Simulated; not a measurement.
PbZrO3/SrSnO3 cubic perovskite (001) superlattice Pb5Sn4Sr3Zr4O24 on KTaO3, with like interfaces (PbZrO3 and SrSnO3 held in this type, which need not be the stable form; untilted and non-polar, as the cell's symmetry holds it, where a distortion can lie lower), space group P4/mmm.

```yaml
crystal:
  lattice:
    - [4.02460, 0.00000, 0.00000]
    - [0.00000, 4.02460, 0.00000]
    - [0.00000, 0.00000, 33.82572]
  atoms:
    - { symbol: Pb, position: [0.00000, 0.00000, 0.99934] }
    - { symbol: O, position: [0.50000, 0.50000, 0.99994] }
    - { symbol: Zr, position: [0.50000, 0.50000, 0.06374] }
    - { symbol: O, position: [0.50000, 0.00000, 0.06377] }
    - { symbol: O, position: [0.00000, 0.50000, 0.06377] }
    - { symbol: Pb, position: [0.00000, 0.00000, 0.12665] }
    - { symbol: O, position: [0.50000, 0.50000, 0.12683] }
    - { symbol: Zr, position: [0.50000, 0.50000, 0.19046] }
    - { symbol: O, position: [0.50000, 0.00000, 0.19043] }
    - { symbol: O, position: [0.00000, 0.50000, 0.19043] }
    - { symbol: Pb, position: [0.00000, 0.00000, 0.25394] }
    - { symbol: O, position: [0.50000, 0.50000, 0.25394] }
    - { symbol: Zr, position: [0.50000, 0.50000, 0.31741] }
    - { symbol: O, position: [0.50000, 0.00000, 0.31744] }
    - { symbol: O, position: [0.00000, 0.50000, 0.31744] }
    - { symbol: Pb, position: [0.00000, 0.00000, 0.38122] }
    - { symbol: O, position: [0.50000, 0.50000, 0.38104] }
    - { symbol: Zr, position: [0.50000, 0.50000, 0.44414] }
    - { symbol: O, position: [0.50000, 0.00000, 0.44410] }
    - { symbol: O, position: [0.00000, 0.50000, 0.44410] }
    - { symbol: Pb, position: [0.00000, 0.00000, 0.50853] }
    - { symbol: O, position: [0.50000, 0.50000, 0.50793] }
    - { symbol: Sn, position: [0.50000, 0.50000, 0.56945] }
    - { symbol: O, position: [0.50000, 0.00000, 0.57054] }
    - { symbol: O, position: [0.00000, 0.50000, 0.57054] }
    - { symbol: Sr, position: [0.00000, 0.00000, 0.63136] }
    - { symbol: O, position: [0.50000, 0.50000, 0.63105] }
    - { symbol: Sn, position: [0.50000, 0.50000, 0.69249] }
    - { symbol: O, position: [0.50000, 0.00000, 0.69254] }
    - { symbol: O, position: [0.00000, 0.50000, 0.69254] }
    - { symbol: Sr, position: [0.00000, 0.00000, 0.75394] }
    - { symbol: O, position: [0.50000, 0.50000, 0.75394] }
    - { symbol: Sn, position: [0.50000, 0.50000, 0.81539] }
    - { symbol: O, position: [0.50000, 0.00000, 0.81533] }
    - { symbol: O, position: [0.00000, 0.50000, 0.81533] }
    - { symbol: Sr, position: [0.00000, 0.00000, 0.87651] }
    - { symbol: O, position: [0.50000, 0.50000, 0.87682] }
    - { symbol: Sn, position: [0.50000, 0.50000, 0.93842] }
    - { symbol: O, position: [0.50000, 0.00000, 0.93733] }
    - { symbol: O, position: [0.00000, 0.50000, 0.93733] }
```

Method: PBE (plane waves to 420 eV, PAW). No spin–orbit coupling; with elements this heavy it can move edges by tenths of an eV. Its k-point mesh 6×6×1, Fermi–Dirac width 0.01 eV.

**Question.** List the levels next to the gap at Γ of this cell's own (folded) zone, from the top of the valence band (the table ends after a fixed count of bands, which can cut a degenerate set).

**Answer.** 
```
band  E − E_v (eV)
----  ------------
v4          -0.387
v3          -0.387
v2          -0.366
v1          -0.366
c1           1.705
c2           2.566
c3           2.860
c4           3.349
```
